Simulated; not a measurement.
Base system: CrCuO2 (space group R-3m, No. 166; a = 2.964 Å, c = 16.920 Å (hexagonal axes); ferromagnetic).

Structures relaxed with Kohn–Sham DFT with the PBEsol functional, run with PAW and 420 eV plane waves, no SOC.

Base:

Simulated powder pattern, Cu Kα1, λ = 1.54056 Å (kinematic, ideal powder, no thermal factors, no anomalous dispersion; the 10 strongest lines at most, above 2 %, up to 2θ = 90°):

```
2θ (°)  I/Imax (%)       hkl
------  ----------  --------
31.70           31     (006)
35.34           11     (101)
36.55          100     (012)
41.10           37     (104)
56.32           31     (018)
62.64           24     (110)
66.08           19  (1 0 10)
71.92           16     (116)
74.76          9.9     (202)
89.18          7.2     (208)
```

One thing is altered: a fraction x = 0.667 of the Cr sites is given to W, ordered in a cell of 12 atoms (starting symmetry C2/m) and fully relaxed.

Starting cell:

```xyz
12
Lattice="1.4802 -2.5638 0.0000 -2.9604 -1.7092 5.6337 -4.4406 -0.8546 -5.6337" Properties=species:S:1:pos:R:3 pbc="T T T"
Cu     0.0000     0.0000     0.0000
Cu    -1.4802    -2.5638     0.0000
Cu    -4.4406    -2.5638     0.0000
Cr    -2.9604    -3.4184     2.8169
W     -2.9604    -1.7092    -2.8169
W     -1.4802    -0.8546     2.8169
O     -2.9604    -3.4184    -3.8064
O     -1.4802    -2.5638     1.8274
O     -4.4406    -2.5638     1.8274
O     -4.4406    -2.5638    -1.8274
O     -2.9604    -1.7092     3.8064
O     -1.4802    -2.5638    -1.8274
```

Problem. Where do the lines fall after the change?

Solution. 
Simulated powder pattern, Cu Kα1, λ = 1.54056 Å (kinematic, ideal powder, no thermal factors, no anomalous dispersion; the 10 strongest lines at most, above 2 %, up to 2θ = 90°):

```json
[
 {"2θ (°)": "13.38", "I/Imax (%)": "32", "hkl": "(200)"},
 {"2θ (°)": "14.30", "I/Imax (%)": "30", "hkl": "(001)"},
 {"2θ (°)": "14.41", "I/Imax (%)": "76", "hkl": "(2 0 -1)"},
 {"2θ (°)": "29.06", "I/Imax (%)": "70", "hkl": "(4 0 -2)"},
 {"2θ (°)": "37.29", "I/Imax (%)": "49", "hkl": "(202)"},
 {"2θ (°)": "37.69", "I/Imax (%)": "100", "hkl": "(310)"},
 {"2θ (°)": "40.90", "I/Imax (%)": "24", "hkl": "(600)"},
 {"2θ (°)": "41.56", "I/Imax (%)": "54", "hkl": "(1 1 -2)"},
 {"2θ (°)": "54.36", "I/Imax (%)": "32", "hkl": "(7 1 -2)"},
 {"2θ (°)": "63.03", "I/Imax (%)": "24", "hkl": "(5 1 -4)"}
]
```

The indices refer to each structure's own conventional cell; one index is shown for lines that coincide. The space group is now C2/m (No. 12).

Each cell is one ordered arrangement of few atoms, which overstates ordering effects compared with a random alloy. No phonon test of stability was made. No Hubbard U is applied and the magnetic state is the run's own (CrCu3W2O6 ferromagnetic; CrCuO2 ferromagnetic); small cells can't hold the antiferromagnetic order that many such compounds have, so gaps and moments can be off.
